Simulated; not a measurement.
Cell and atoms of amorphous Si₂₄O₅₃P₂:

```yaml
crystal:
  lattice:
    - [10.46782, -0.11312, 0.11625]
    - [-0.11312, 10.53342, 0.11209]
    - [0.11625, 0.11209, 10.78278]
  atoms:
    - { symbol: Si, position: [0.00286, 0.36496, 0.33179] }
    - { symbol: Si, position: [0.64810, 0.18020, 0.60928] }
    - { symbol: Si, position: [0.92756, 0.18157, 0.54336] }
    - { symbol: Si, position: [0.19938, 0.52189, 0.71840] }
    - { symbol: Si, position: [0.86411, 0.56693, 0.19672] }
    - { symbol: Si, position: [0.12633, 0.37815, 0.06358] }
    - { symbol: Si, position: [0.22176, 0.91158, 0.22635] }
    - { symbol: Si, position: [0.05251, 0.97369, 0.86637] }
    - { symbol: Si, position: [0.26393, 0.39992, 0.47091] }
    - { symbol: Si, position: [0.66187, 0.54113, 0.87307] }
    - { symbol: Si, position: [0.43901, 0.72842, 0.28668] }
    - { symbol: Si, position: [0.65241, 0.47072, 0.60116] }
    - { symbol: Si, position: [0.77276, 0.71419, 0.52821] }
    - { symbol: Si, position: [0.48538, 0.15521, 0.84123] }
    - { symbol: Si, position: [0.04336, 0.77376, 0.64708] }
    - { symbol: Si, position: [0.71714, 0.78394, 0.25867] }
    - { symbol: Si, position: [0.90167, 0.46971, 0.96376] }
    - { symbol: Si, position: [0.40784, 0.68774, 0.82738] }
    - { symbol: Si, position: [0.15652, 0.98483, 0.48807] }
    - { symbol: Si, position: [0.95212, 0.83821, 0.11873] }
    - { symbol: Si, position: [0.33047, 0.93631, 0.96012] }
    - { symbol: Si, position: [0.38213, 0.45568, 0.20441] }
    - { symbol: Si, position: [0.49938, 0.69527, 0.57378] }
    - { symbol: Si, position: [0.02805, 0.27439, 0.81775] }
    - { symbol: O, position: [0.30952, 0.56522, 0.81883] }
    - { symbol: O, position: [0.48587, 0.34811, 0.16006] }
    - { symbol: O, position: [0.03307, 0.06992, 0.51281] }
    - { symbol: O, position: [0.89908, 0.74627, 0.60281] }
    - { symbol: O, position: [0.12351, 0.27106, 0.95918] }
    - { symbol: O, position: [0.26976, 0.49984, 0.58133] }
    - { symbol: O, position: [0.55607, 0.65150, 0.86023] }
    - { symbol: O, position: [0.37226, 0.18020, 0.73374] }
    - { symbol: O, position: [0.96752, 0.26090, 0.66144] }
    - { symbol: O, position: [0.22020, 0.00235, 0.34896] }
    - { symbol: O, position: [0.76006, 0.55730, 0.52434] }
    - { symbol: O, position: [0.50955, 0.11500, 0.54975] }
    - { symbol: O, position: [0.12069, 0.38497, 0.42637] }
    - { symbol: O, position: [0.66306, 0.21893, 0.05881] }
    - { symbol: O, position: [0.77961, 0.11547, 0.56639] }
    - { symbol: O, position: [0.26300, 0.43976, 0.11255] }
    - { symbol: O, position: [0.60549, 0.45124, 0.98854] }
    - { symbol: O, position: [0.30275, 0.97010, 0.10583] }
    - { symbol: O, position: [0.45574, 0.01916, 0.90739] }
    - { symbol: O, position: [0.46371, 0.27149, 0.93704] }
    - { symbol: O, position: [0.91342, 0.26043, 0.40961] }
    - { symbol: O, position: [0.20685, 0.97736, 0.88496] }
    - { symbol: O, position: [0.12898, 0.83735, 0.52934] }
    - { symbol: O, position: [0.00846, 0.11483, 0.83373] }
    - { symbol: O, position: [0.89967, 0.34701, 0.87629] }
    - { symbol: O, position: [0.64034, 0.76185, 0.59505] }
    - { symbol: O, position: [0.83540, 0.45138, 0.10276] }
    - { symbol: O, position: [0.51672, 0.54083, 0.58398] }
    - { symbol: O, position: [0.31710, 0.25881, 0.52178] }
    - { symbol: O, position: [0.05656, 0.32287, 0.19557] }
    - { symbol: O, position: [0.28075, 0.03105, 0.57838] }
    - { symbol: O, position: [0.44507, 0.59855, 0.20569] }
    - { symbol: O, position: [0.03093, 0.88063, 0.75024] }
    - { symbol: O, position: [0.07146, 0.88741, 0.20168] }
    - { symbol: O, position: [0.72751, 0.63238, 0.22824] }
    - { symbol: O, position: [0.95382, 0.68309, 0.13395] }
    - { symbol: O, position: [0.13152, 0.38975, 0.75838] }
    - { symbol: O, position: [0.56554, 0.81723, 0.24659] }
    - { symbol: O, position: [0.67262, 0.45769, 0.74920] }
    - { symbol: O, position: [0.35617, 0.42585, 0.35158] }
    - { symbol: O, position: [0.97450, 0.90175, 0.98197] }
    - { symbol: O, position: [0.10482, 0.64287, 0.69795] }
    - { symbol: O, position: [0.29854, 0.78347, 0.25964] }
    - { symbol: O, position: [0.36096, 0.78727, 0.93268] }
    - { symbol: O, position: [0.61823, 0.16232, 0.75900] }
    - { symbol: O, position: [0.80884, 0.87666, 0.16975] }
    - { symbol: O, position: [0.44142, 0.71959, 0.43794] }
    - { symbol: O, position: [0.05164, 0.50094, 0.99890] }
    - { symbol: O, position: [0.81010, 0.58269, 0.90248] }
    - { symbol: O, position: [0.93271, 0.50238, 0.31640] }
    - { symbol: O, position: [0.77809, 0.79253, 0.39670] }
    - { symbol: O, position: [0.40990, 0.75085, 0.68548] }
    - { symbol: O, position: [0.64431, 0.32512, 0.55446] }
    - { symbol: P, position: [0.37062, 0.14673, 0.59428] }
    - { symbol: P, position: [0.56578, 0.31483, 0.03964] }
```

Methods: PBE, scalar-relativistic without spin-orbit coupling; r2SCAN, scalar-relativistic without spin-orbit coupling; HSE06, scalar-relativistic without spin-orbit coupling. Neutral PBE cell, which sets geometry, pressure and energy: sampling: a 2×2×2 Γ-centred mesh; Fermi-Dirac width 0.02 eV; no spin polarisation. Exact exchange is cut at the faces of this 10 Å cell, which leaves hybrid gaps a finite-size error.

Preparation: random packing, a CHGNet melt and quench, and a DFT relaxation. O atoms were pushed apart under 1.9 Å during the dynamics, to hinder bonds among them. The hot cell started wider than the set density and was brought back towards it in steps. It is the lowest in DFT energy of 2 quenches. It is a model cell: composition and starting density were chosen by hand, and all elements were melted together. No dispersion term was used. Its density started from a set value of 2.21 and ended at 2.21 g/cm³. The quench (nominally 480 K/ps over its main leg) was far faster than any real one, so the model tends to hold more defects than a real film. A cell of this size samples the disorder only roughly. The volume was held where the preparation left it and the shape relaxed.

Problem. Give the pressure, the energy against reference phases and the spacing of the highest filled and lowest empty levels.

Solution. 
| Item | Result |
|---|---|
| Pressure on a 2×2×2 Γ-centred mesh | -0.47 GPa |
| Largest force and stress component on that mesh (the relaxation ran on the zone centre alone) | 0.01 eV/Å and 0.5 GPa |
| Energy relative to alpha cristobalite + P2O5 (Fdd2) (lowest mix at this level among the phases computed, not always the ambient ones) | 0.087 eV/atom |
| Level gap on a 2×2×2 Γ-centred mesh (PBE) | 4.14 eV |
| Level gap at the zone centre (PBE) | 4.14 eV |
| Level gap at the zone centre (r2SCAN) | 4.80 eV |
| Level gap at the zone centre (HSE06) | 5.92 eV |
| Distance between the nearest levels spread over more than a fifth of the atoms or a third of the atoms of their main element (six at least) (PBE, zone centre) | 5.39 eV |

Problem. At PBE and the zone centre, how localised are the states just below and above the Fermi level (participation number: the atoms over which a state spreads)?

Solution. The highest filled state is spread over 4.7 atoms' worth, largest on O29, with weights by element (charge in smoothed Voronoi cells) O 0.95, Si 0.05, P 0.00. The lowest empty state is spread over 65.7 atoms' worth, largest on O36, with weights by element (charge in smoothed Voronoi cells) O 0.71, Si 0.25, P 0.03.

At PBE the levels at the filled edge of the gap are localised (band-tail or defect states), and the nearest spread-out levels lie 5.4 eV apart at the zone centre.

Bonds are counted up to Si-Si 2.60 Å, Si-O 1.98 Å, Si-P 2.55 Å, O-O 1.58 Å, O-P 2.08 Å, P-P 2.50 Å. Two cations that share two anions don't count as bonded, nor two that share one unless they lie closer than Si-Si 2.38 Å, Si-P 2.33 Å, P-P 2.29 Å.

Added carriers, by PBE, scalar-relativistic without spin-orbit coupling on the zone centre alone. Charged cells keep the cell fixed and stand in a uniform background, with no image correction, at a width of 0.01 eV; where the count is odd the moment is locked at 1 μB, unless the neutral cell bore moments. Each starts from the undistorted neutral geometry alone. PBE's self-interaction favours spread-out carriers, so it can miss traps that a hybrid finds.

Problem. What happens at PBE when the cell takes an extra electron and the atoms relax?

Solution. Relaxation lowers the charged cell by 0.03 eV. The largest moves are O53 0.11 Å, O37 0.10 Å, O55 0.06 Å, O64 0.05 Å. The level that holds the added charge spreads over 63.4 atoms' worth, most on O36 (weight 0.04): a carrier spread over the cell. No bond crosses its cut-off with a change of over 0.15 Å. Made neutral again at that geometry, the cell lies +0.04 eV from the neutral start.

Problem. What happens at PBE when the cell takes a hole and the atoms relax?

Solution. Relaxation lowers the charged cell by 0.31 eV. The largest moves are O29 0.16 Å, O48 0.11 Å, Si24 0.10 Å, Si6 0.09 Å. The level that was emptied spreads over 4.3 atoms' worth, most on O29 (weight 0.42): a localised (trapped) carrier, which neighbours of that atom can share. No bond crosses its cut-off with a change of over 0.15 Å. Made neutral again at that geometry, the cell lies +0.57 eV from the neutral start.

A PBE run started with 1 μB on atoms that lack a bond or may hold spare charge lost its moments; other starts weren't tried.
